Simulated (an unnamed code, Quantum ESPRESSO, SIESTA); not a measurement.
# InCuS2 (I-42d, 8 atoms in the cell) computed with different codes at matched settings

Self-consistent single point.

```xyz
8
Lattice="-2.7481 2.7481 5.5386 2.7481 -2.7481 5.5386 2.7481 2.7481 -5.5386" Properties=species:S:1:pos:R:3 pbc="T T T"
In     0.0000     0.0000     5.5386
In     2.7481     0.0000     2.7693
Cu     0.0000     2.7481     2.7693
Cu     0.0000     0.0000     0.0000
S      1.5323     1.3740     6.9233
S      4.1221     1.2157    -1.3847
S      1.2157     1.3740     1.3847
S     -1.3740     1.5323     4.1540
```

Shared settings, as the unnamed code writes them: kpoints.mp_grid.grid = 4 4 4; scf.occupations.method = gaussian; scf.occupations.width = 0.0147 Ry. Potentials and cutoffs stand in the table.

```tsv
code	model	pressure (GPa)	largest force (eV/Å)	cutoff
unnamed code	PBE, PAW files	3.24	0.158	default
SIESTA	GGA PBE, numerical atomic orbitals DZP, PseudoDojo PBE standard norm-conserving potentials (rewritten from UPF to PSML)	3.20	0.187	grid 400 Ry
Quantum ESPRESSO	PBE, PSlibrary PAW (PBE) pseudopotentials	2.69	0.187	50 Ry
```

On the unnamed code's run: spin polarisation is off.

The spread over the programs that give each value: pressure within 0.55 GPa; largest force within 0.029 eV/Å.

SIESTA uses small atom-centred bases, whose incompleteness enters pressures, forces and empty levels differently from a plane-wave cutoff. The unnamed code's pressure is given at a fixed set of plane waves, as the other plane-wave codes print theirs; with its correction for the finite basis it is 3.29 GPa.

On the base mesh (5 5 5) the same programs gave: the unnamed code pressure 3.22 GPa; Quantum ESPRESSO pressure 2.68 GPa; SIESTA pressure 3.20 GPa, gap on the mesh 0.380 eV.

The starting cell comes from a database of computed structures (which also holds hypothetical and non-ambient phases and stackings), without a prior relaxation at this level. Its lattice was rescaled by a random factor within 2.5 % of one.

Left out of this page: CP2K (on another mesh).

Keys are those of the unnamed code.
